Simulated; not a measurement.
## What isotropic strain +1.50 % does to Si

Take Si in the diamond structure (space group Fd-3m, No. 227; a = 5.444 Å) as the base.

The change: every lattice vector is stretched by 1.50 %, atoms relaxed at fixed cell.

The values are results of r2SCAN (plane waves to 500 eV, PAW, scalar-relativistic without spin-orbit coupling), not measurements. Settings: 10×10×10 k-points, 0.05 eV Fermi–Dirac smearing.

The volume per atom increases by 0.92 Å³ (20.17 Å³ → 21.09 Å³) and the space group is still Fd-3m (No. 227). The shortest interatomic distance rises by 0.0354 Å to 2.393 Å and the energy grows by 12 meV/atom. The pressure goes from zero to -3.94 GPa and the band gap increases by 0.07 eV (0.78 eV → 0.85 eV). The smallest direct gap shrinks by 0.02 eV to 2.72 eV and the width of the top valence band shrinks by 0.19 eV, from 4.00 eV to 3.81 eV. The electron mass becomes 0.96 mₑ along k, 0.19 mₑ across (off the special points) (base: 0.91 mₑ along k, 0.19 mₑ across (off the special points)) and the hole mass (degenerate bands, along [100]) changes from 0.17, 0.25, 0.25 mₑ (at Γ) to 0.15, 0.26, 0.26 mₑ (at Γ). The valley order (the lowest conduction-band minima on the path, energy above the VBM, named in the base's zone) goes from a point along ⟨100⟩, about 1.0 Å⁻¹ from Γ 0.78 eV; L along ⟨111⟩ 1.84 eV to a point along ⟨100⟩, about 0.9 Å⁻¹ from Γ 0.85 eV; L along ⟨111⟩ 1.67 eV.

Final structure:

```yaml
crystal:
  lattice:
    - [0.00000, 2.76299, 2.76299]
    - [2.76299, 0.00000, 2.76299]
    - [2.76299, 2.76299, 0.00000]
  atoms:
    - { symbol: Si, position: [0.00000, 0.00000, 0.00000] }
    - { symbol: Si, position: [0.25000, 0.25000, 0.25000] }
```

Cost of the whole job for the changed cell (relaxation, final SCF and bands): about 15 core-seconds (a rough figure).

Masses are band curvatures over ±0.01 Å⁻¹ around the edge. Along k means along the line from Γ to the band edge. The valley positions along ⟨100⟩ are the lowest sampled k-points; the two differ by a single sampling step, so a real shift of the minimum is not resolved. Stability against distortions was not tested.

The program is an electronic-structure code.
